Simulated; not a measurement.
# Response to strain in AlAs

Take AlAs in the zinc blende structure (space group F-43m, No. 216) as the base.

```
CELL_PARAMETERS angstrom
      0.00000     2.86406     2.86406
      2.86406     0.00000     2.86406
      2.86406     2.86406     0.00000
ATOMIC_POSITIONS crystal
  As 0.75000 0.75000 0.75000
  Al 0.00000 0.00000 0.00000
```

Cartesian axes are those of the cell as printed.

Strains are applied to the cell and any free atomic positions relax; under biaxial strain the out-of-plane vector relaxes too.

Calculations: DFT with PBE, PAW potentials and a 420 eV plane-wave cutoff, without spin-orbit coupling, earlier PAW set.

Candidates:
(a) strain tensor (xx, yy, zz, yz, xz, xy) = (+1.63, +2.45, +0.69, −0.32, +1.10, +1.36) %
(b) biaxial strain +1.66 %, plane normal [001], relaxed out of plane
(c) tensor shear ε_xz = +0.79 %
(d) isotropic strain +2.38 %

Notes on the quantities. energy relative to the base: free energy F.

Problem. Order them by energy relative to the base, highest first.

Solution. (d) isotropic strain +2.38 % (+23 meV/atom), (a) strain tensor (xx, yy, zz, yz, xz, xy) = (+1.63, +2.45, +0.69, −0.32, +1.10, +1.36) % (+16 meV/atom), (b) biaxial strain +1.66 %, plane normal [001], relaxed out of plane (+4.1 meV/atom), (c) tensor shear ε_xz = +0.79 % (+0.9 meV/atom)

Stability against distortions was not tested.
